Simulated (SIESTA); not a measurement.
A self-consistent single point of MnAs (P6_3/mmc, 4 atoms in the cell) with SIESTA.

Level of theory: GGA PBE with spin-orbit coupling, numerical atomic orbitals DZP, PseudoDojo PBE fully relativistic norm-conserving potentials (rewritten from UPF to PSML) run with SIESTA.

```xyz
4
Lattice="3.7074 0.0000 0.0000 -1.8537 3.2107 0.0000 0.0000 0.0000 5.6551" Properties=species:S:1:pos:R:3 pbc="T T T"
Mn     0.0000     0.0000     0.0000
Mn     0.0000     0.0000     2.8275
As     1.8537     1.0702     4.2413
As     0.0000     2.1405     1.4138
```
Moments meant for the start (each program seeds them in its own way; μB, in the order of the atoms Mn Mn As As): 4.0 4.0 0.0 0.0.

Reference input (self-consistent single point, DFT, GGA PBE, numerical atomic orbitals DZP, PseudoDojo PBE standard norm-conserving potentials (rewritten from UPF to PSML)): XC.functional = GGA; XC.authors = PBE; potentials = PseudoDojo PBE standard; PAO.BasisSize = DZP; PAO.EnergyShift = 0.01 Ry; MeshCutoff = 350 Ry; kgrid.MonkhorstPack = 7 7 4; OccupationFunction = FD; ElectronicTemperature = 0.1 eV; Spin = polarized; DM.InitSpin = [1 +4.00, 2 +4.00, 3 +0.00, 4 +0.00]; MaxSCFIterations = 150. This run's input differs from it in these lines:

```diff
@@ -1,2 +1,2 @@
-# files in the folder: Mn.psml As.psml (PseudoDojo PBE standard)
+# files in the folder: Mn.psml As.psml (PseudoDojo PBE fully relativistic)
 SystemName  MnAs
@@ -36,8 +36,8 @@
 ElectronicTemperature        0.1 eV
-Spin                         polarized
+Spin                         spin-orbit
 %block DM.InitSpin
-  1 +4.00
-  2 +4.00
-  3 +0.00
-  4 +0.00
+  1 4.00 0.00 0.00
+  2 4.00 0.00 0.00
+  3 0.00 0.00 0.00
+  4 0.00 0.00 0.00
 %endblock DM.InitSpin
```

Output, abridged:

```
        iscf     Eharris(eV)        E_KS(eV)     FreeEng(eV)     dDmax    Ef(eV) dHmax(eV)
   scf:    1   -11646.503527   -11679.226202   -11679.310148  0.886350 -1.605671 18.666139
     spin moment: {S} , |S| = {   -0.00000   -0.00000    6.73449 }     6.73449
   scf:    2   -11698.755116   -11690.437127   -11690.512012  0.115302 -2.414823  9.921227
     spin moment: {S} , |S| = {   -0.00000   -0.00000    6.79579 }     6.79579
   scf:    3   -11694.680230   -11694.474859   -11694.544997  0.108995 -3.270217  2.061358
     spin moment: {S} , |S| = {   -0.00000   -0.00000    6.55546 }     6.55546
   [... lines left out ...]
     spin moment: {S} , |S| = {   -0.00000    0.00000    6.44089 }     6.44089
   scf:   12   -11694.602362   -11694.602384   -11694.675478  0.000075 -3.356117  0.001863
     spin moment: {S} , |S| = {    0.00000    0.00000    6.44032 }     6.44032
   scf:   13   -11694.602367   -11694.602377   -11694.675480  0.000032 -3.356236  0.001441
     spin moment: {S} , |S| = {    0.00000    0.00000    6.44004 }     6.44004
   scf:   14   -11694.602362   -11694.602371   -11694.675480  0.000028 -3.356312  0.000905
     spin moment: {S} , |S| = {    0.00000    0.00000    6.43981 }     6.43981
SCF Convergence by DM+H criterion
max |DM_out - DM_in|         :     0.0000277692
max |H_out - H_in|      (eV) :     0.0009045576
SCF cycle converged after 14 iterations

Using DM_out to compute the final energy and forces

siesta: E_KS(eV) =           -11694.6024

siesta: E_KS - E_eggbox =    -11694.6024

siesta: Atomic forces (eV/Ang):
     1    0.000000    0.000000    0.000000
     2    0.000000   -0.000000    0.000000
     3    0.000248   -0.000144    0.000000
     4   -0.000248    0.000144   -0.000000
   Tot    0.000000    0.000000    0.000000
   Max    0.000248
   Res    0.000117    sqrt( Sum f_i^2 / 3N )
   Max    0.000248    constrained

Stress tensor Voigt[x,y,z,yz,xz,xy] (kbar):       10.71       11.24       15.97       -0.00        0.00        0.46
(Free)E + p*V (eV/cell)   -11695.2065
   [... lines left out ...]
siesta: FreeEng =    -11694.675480
siesta: Cell volume =         67.313626 Ang**3
siesta:         -12.63967760        -12.64455887  kBar
   [... lines left out ...]
     1     0.650724   14.349276    3.520911    0.000002   -0.000001    3.520911  Mn
     2     0.650724   14.349276    3.520911   -0.000002    0.000001    3.520911  Mn
     3    -0.650724   15.650724    0.301007   -0.000000   -0.000000   -0.301007  As
     4    -0.650724   15.650724    0.301007   -0.000000   -0.000000   -0.301007  As
 Total    -0.000000                6.439808    0.000000    0.000000    6.439808
```

The run converged in 14 iterations. Against the reference run the pressure goes from -1.04 to -1.26 GPa and the size of the net moment stays at 1.61 μB/atom.

The starting cell comes from a database of computed structures (which also holds hypothetical and non-ambient phases and stackings), without a prior relaxation at this level. Its lattice was rescaled by a random factor within 2.5 % of one. The magnetic order is the one reached from the typed start; others were not searched systematically. Values carry the incompleteness of an atom-centred basis.

Cost on one core of a shared machine: roughly 2 min.
